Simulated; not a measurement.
The reference is MgSe in the rock salt structure (space group Fm-3m, No. 225; a = 5.472 Å). Axes: x, y, z lie along the cube axes.

The values are results of r2SCAN (plane waves to 500 eV, PAW, scalar-relativistic without spin-orbit coupling), not measurements.

Strains are applied to the cell and any free atomic positions relax.

One change was made to it. Results:

The electron mass becomes 0.46 mₑ along k, 0.26 mₑ across (at X) (base: 0.48 mₑ along k, 0.25 mₑ across (at X)); the band gap drops by 0.18 eV (2.48 eV → 2.30 eV); the smallest direct gap falls by 0.30 eV, from 3.44 eV to 3.14 eV; the valence-band top at Γ (three highest levels, from the VBM) changes from 0.00, 0.00, 0.00 eV to 0.00, -0.14, -0.14 eV.

Name the change that was made.
A. uniaxial strain ε_zz = +2.50 %
B. uniaxial strain ε_zz = +0.50 %
C. uniaxial strain ε_zz = +1.50 %
D. uniaxial strain ε_zz = +3.00 %
E. uniaxial strain ε_zz = +1.00 %

D, uniaxial strain ε_zz = +3.00 %. For comparison, the electron mass in the other runs: uniaxial strain ε_zz = +1.50 % gives 0.47 mₑ along k, 0.25 mₑ across (at X); uniaxial strain ε_zz = +1.00 % gives 0.48 mₑ along k, 0.25 mₑ across (at X); uniaxial strain ε_zz = +0.50 % gives 0.48 mₑ along k, 0.25 mₑ across (at X); uniaxial strain ε_zz = +2.50 % gives 0.47 mₑ along k, 0.26 mₑ across (at X).

Effective masses come from finite differences of ±0.01 Å⁻¹. Along k means along the line from Γ to the band edge. Stability against distortions was not tested.

The program is a first-principles code.
